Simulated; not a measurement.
Defect migration in theta Al2O3: interstitial Li, charge state +1. These are PBE, PAW (plane waves to 420 eV) values and carry that method's errors.

Cell of 120 host sites held at the relaxed PBE lattice; the Γ point alone; Fermi-Dirac width 0.01 eV, spin-restricted; finite-size errors left in. No zero-point or tunnelling terms. The host's phase is taken as given; its stability against other phases was not computed. The charge state is imposed; whether it is stable for some Fermi level was not computed. Sites that were not tried may lie lower. The start lies 0.55 eV above the lowest site run (PBE).

Barriers: single points on a 2×2×2 k-point mesh shifted by half a step at the bands' geometries.

The step: a direct jump of one Li atom. Atoms about the jump, Cartesian Å from the middle of the jump, before and after:

```json
[
 {"atom": "Li1", "x0": "0.00", "y0": "1.48", "z0": "0.00", "x1": "0.00", "y1": "-1.48", "z1": "0.00"},
 {"atom": "O2", "x0": "0.49", "y0": "0.09", "z0": "-1.38", "x1": "0.49", "y1": "-0.09", "z1": "-1.38"},
 {"atom": "O3", "x0": "-0.49", "y0": "0.09", "z0": "1.38", "x1": "-0.49", "y1": "-0.09", "z1": "1.38"},
 {"atom": "O4", "x0": "-1.71", "y0": "-1.46", "z0": "-0.60", "x1": "-1.78", "y1": "-1.47", "z1": "-0.57"},
 {"atom": "O5", "x0": "1.71", "y0": "-1.46", "z0": "0.60", "x1": "1.78", "y1": "-1.47", "z1": "0.57"},
 {"atom": "O6", "x0": "-1.78", "y0": "1.47", "z0": "-0.57", "x1": "-1.71", "y1": "1.46", "z1": "-0.60"},
 {"atom": "O7", "x0": "1.78", "y0": "1.47", "z0": "0.57", "x1": "1.71", "y1": "1.46", "z1": "0.60"},
 {"atom": "Al8", "x0": "-1.44", "y0": "-0.01", "z0": "-1.77", "x1": "-1.44", "y1": "0.01", "z1": "-1.77"},
 {"atom": "Al9", "x0": "1.44", "y0": "-0.01", "z0": "1.77", "x1": "1.44", "y1": "0.01", "z1": "1.77"},
 {"atom": "Al10", "x0": "-1.36", "y0": "-1.46", "z0": "1.13", "x1": "-1.65", "y1": "-1.47", "z1": "1.23"},
 {"atom": "Al11", "x0": "1.36", "y0": "-1.46", "z0": "-1.13", "x1": "1.65", "y1": "-1.47", "z1": "-1.23"},
 {"atom": "Al12", "x0": "-1.65", "y0": "1.47", "z0": "1.23", "x1": "-1.36", "y1": "1.46", "z1": "1.13"},
 {"atom": "Al13", "x0": "1.65", "y0": "1.47", "z0": "-1.23", "x1": "1.36", "y1": "1.46", "z1": "-1.13"},
 {"atom": "O14", "x0": "0.43", "y0": "-2.94", "z0": "-1.43", "x1": "0.49", "y1": "-2.85", "z1": "-1.38"},
 {"atom": "O15", "x0": "-0.43", "y0": "-2.94", "z0": "1.43", "x1": "-0.49", "y1": "-2.85", "z1": "1.38"},
 {"atom": "O16", "x0": "0.49", "y0": "2.85", "z0": "-1.38", "x1": "0.43", "y1": "2.94", "z1": "-1.43"},
 {"atom": "O17", "x0": "-0.49", "y0": "2.85", "z0": "1.38", "x1": "-0.43", "y1": "2.94", "z1": "1.43"},
 {"atom": "O18", "x0": "-1.27", "y0": "-1.46", "z0": "-3.11", "x1": "-1.28", "y1": "-1.47", "z1": "-3.09"},
 {"atom": "O19", "x0": "-1.28", "y0": "1.47", "z0": "-3.09", "x1": "-1.27", "y1": "1.46", "z1": "-3.11"},
 {"atom": "Al20", "x0": "-1.43", "y0": "-2.94", "z0": "-1.74", "x1": "-1.44", "y1": "-2.95", "z1": "-1.77"},
 {"atom": "O21", "x0": "1.27", "y0": "-1.46", "z0": "3.11", "x1": "1.28", "y1": "-1.47", "z1": "3.09"},
 {"atom": "Al22", "x0": "-1.44", "y0": "2.95", "z0": "-1.77", "x1": "-1.43", "y1": "2.94", "z1": "-1.74"},
 {"atom": "Al23", "x0": "1.43", "y0": "-2.94", "z0": "1.74", "x1": "1.44", "y1": "-2.95", "z1": "1.77"},
 {"atom": "O24", "x0": "1.28", "y0": "1.47", "z0": "3.09", "x1": "1.27", "y1": "1.46", "z1": "3.11"},
 {"atom": "Al25", "x0": "1.44", "y0": "2.95", "z0": "1.77", "x1": "1.43", "y1": "2.94", "z1": "1.74"},
 {"atom": "O26", "x0": "-2.68", "y0": "-1.46", "z0": "2.39", "x1": "-2.80", "y1": "-1.47", "z1": "2.51"},
 {"atom": "O27", "x0": "2.68", "y0": "-1.46", "z0": "-2.39", "x1": "2.80", "y1": "-1.47", "z1": "-2.51"},
 {"atom": "O28", "x0": "-2.80", "y0": "1.47", "z0": "2.51", "x1": "-2.68", "y1": "1.46", "z1": "2.39"},
 {"atom": "O29", "x0": "2.80", "y0": "1.47", "z0": "-2.51", "x1": "2.68", "y1": "1.46", "z1": "-2.39"}
]
```

Problem. Predict the transition state.

Solution. 
```
atom      x      y      z
----  -----  -----  -----
Li1   -0.01   0.00   0.00
O2     0.53   0.01  -1.60
O3    -0.53   0.01   1.61
O4    -1.60  -1.39  -0.57
O5     1.60  -1.39   0.57
O6    -1.60   1.41  -0.57
O7     1.60   1.41   0.58
Al8   -1.47   0.01  -1.87
Al9    1.47   0.01   1.87
Al10  -1.44  -1.50   1.21
Al11   1.44  -1.50  -1.21
Al12  -1.44   1.51   1.21
Al13   1.44   1.51  -1.20
O14    0.45  -2.94  -1.44
O15   -0.45  -2.94   1.45
O16    0.45   2.95  -1.44
O17   -0.45   2.95   1.45
O18   -1.28  -1.46  -3.13
O19   -1.28   1.47  -3.13
Al20  -1.41  -2.93  -1.73
O21    1.28  -1.46   3.13
Al22  -1.41   2.95  -1.73
Al23   1.41  -2.93   1.74
O24    1.28   1.47   3.14
Al25   1.41   2.95   1.74
O26   -2.72  -1.48   2.43
O27    2.72  -1.48  -2.42
O28   -2.73   1.49   2.43
O29    2.73   1.49  -2.42
```
It lies 0.082 eV above the start and 0.082 eV above the end. The check of the saddle point's order was inconclusive, and it lies on a symmetry element of the cell, where a band can be held.
